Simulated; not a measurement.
## F on monolayer 1H WS2, one in a 3x3 cell, started at the site 'hollow S-S-S'

All values below come from PBE (plane waves to 420 eV, PAW).

Set-up: 28 atoms; mesh 2x2x1; 0.01 eV smearing; dipole correction on; 1 atoms held, the rest relaxed; held to the part of the start's symmetry that mesh and held atoms allow; spin-polarised, ending with about 1.0 μB a cell; orders that need a larger cell were not tried, no spin-orbit, no U, no dispersion correction. At the end it is bonded to S. In PBE it is, or lies within 0.03 eV of, the lowest of the starts that converged.

| Item | Value |
|---|---|
| adsorption energy against ½ F2(g) | -0.40 eV |
| change of the step from the bottom to the top vacuum level, against the clean slab | 0.65 eV |
| energy released by relaxation | 2.31 eV |
| height of the binding atom over the mean of the host atoms within 0.3 Å of the top one | 1.775 Å |
| magnetic moment of the cell | 1.00 μB |
| nearest host atoms of the binding atom | S at 1.89 Å, S at 3.22 Å, S at 3.22 Å |
| largest move of a host atom | 0.04 Å |
| note | in the relaxation the adsorbate left its starting site by 1.2 Å |
| cost | around 30 core-minutes (rough) |

A negative adsorption energy means that the adsorbate is more stable on the surface than in its reference.
